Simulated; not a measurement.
Start from Sr in the fcc (Cu type) structure (space group Fm-3m, No. 225; a = 5.923 Å).

The other end (x = 1) is Ca in the fcc (Cu type) structure (space group Fm-3m, No. 225): 40.58 Å³/atom, gap zero.

Level of theory: plane-wave PAW DFT at the PBEsol level (unnamed code 420 eV), scalar-relativistic without spin-orbit coupling.

Before the change:

```
Property            Value
---------------  --------
Volume per atom  51.93 Å³
Band gap             zero
```

Perturbation: a fraction x = 0.5 of the Sr sites is given to Ca, ordered in a cell of 4 atoms (starting symmetry R-3m) and fully relaxed.

Starting cell:

```xyz
4
Lattice="-2.8492 0.0000 -2.8492 -2.8492 2.8492 0.0000 5.6984 8.5476 -8.5476" Properties=species:S:1:pos:R:3 pbc="T T T"
Sr     0.0000     0.0000     0.0000
Sr     0.0000     2.8492    -2.8492
Ca     0.0000     5.6984    -5.6984
Ca     0.0000     8.5476    -8.5476
```

Q: What happens to the volume per atom?

A: The volume per atom drops by 5.887 Å³ to 46.05 Å³.

Q: What does the calculation give for the mixing energy after the change?

A: The mixing energy comes out as +0.02 eV/atom (to 0.01 eV only: unlike meshes or grids).

Q: Predict the new band gap.

A: The band gap is still zero.

These are small ordered cells, not random alloys; other orderings at the same x differ. Whether these cells are dynamically stable was not tested.
